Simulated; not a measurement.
Terminations of the (100) surface of rock-salt TiN, measured from the surface 'a layer of Ag, one atom over each N'. Atoms come from or go to: Ag: fcc Ag, B: alpha boron, Cu: fcc Cu, Mg: hcp Mg, N: ½ N2(g), Nb: bcc Nb, O: ½ O2(g), Ru: hcp Ru, Ti: hcp Ti, W: bcc W. ΔE is the energy of forming the row's surface from that one (negative: more stable at these reservoirs); the vacuum level's shift is aligned on the shared bottom. No zero-point or thermal terms. These are constructed structures in small cells; real faces may alloy, dewet or reconstruct in larger ones, and not all known structures of the face are among them. Slabs of about 13 Å, Fermi-Dirac smearing of 0.1 eV. Bottom of the slabs: a bare face, its two planes held. Relaxed from the named starts with such symmetry as they have, on meshes of like density; energies extrapolated to zero smearing; spin only where a row says so; no spin-orbit coupling, no U. Brackets mark spin-polarised runs, whose order is one that fits the cell. A dash marks a value that is undefined for that row (no clear gap, or no work function of a gapped slab) or was not read reliably on its mesh.

Method: PBE (plane waves to 420 eV, PAW).

```
surface                                                      atoms added per 1x1  ΔE per 1x1 (eV)  shift of the vacuum level (eV)  work function (eV)
------------------------------------------------  ------------------------------  ---------------  ------------------------------  ------------------
a layer of Cu, one atom over each N                                 -1 Ag, +1 Cu              ___                            0.10                4.87
Mg on half the Ti sites of the top plane, c(2x2)         -1 Ag, +0.5 Mg, -0.5 Ti              ___                           -1.85                2.91
B on all N sites of the top plane                              -1 Ag, +1 B, -1 N             2.36                            0.61                5.38
top plane replaced by WO (1 O–Ti bonds broke)     -1 Ag, -1 N, +1 O, -1 Ti, +1 W             1.73                           -0.35                4.42
a layer of Ru, one atom over each Ti                                -1 Ag, +1 Ru             2.07                            0.16                4.90
a layer of Cu, one atom over each Ti                                -1 Ag, +1 Cu             0.90                           -0.57                4.19
Nb on half the Ti sites of the top plane, c(2x2)         -1 Ag, +0.5 Nb, -0.5 Ti              ___                           -1.86                2.93
```

**Question.** Complete the blanks.

**Answer.** 
- a layer of Cu, one atom over each N, ΔE per 1x1 (eV): 0.44
- Mg on half the Ti sites of the top plane, c(2x2), ΔE per 1x1 (eV): 0.16
- Nb on half the Ti sites of the top plane, c(2x2), ΔE per 1x1 (eV): 0.10
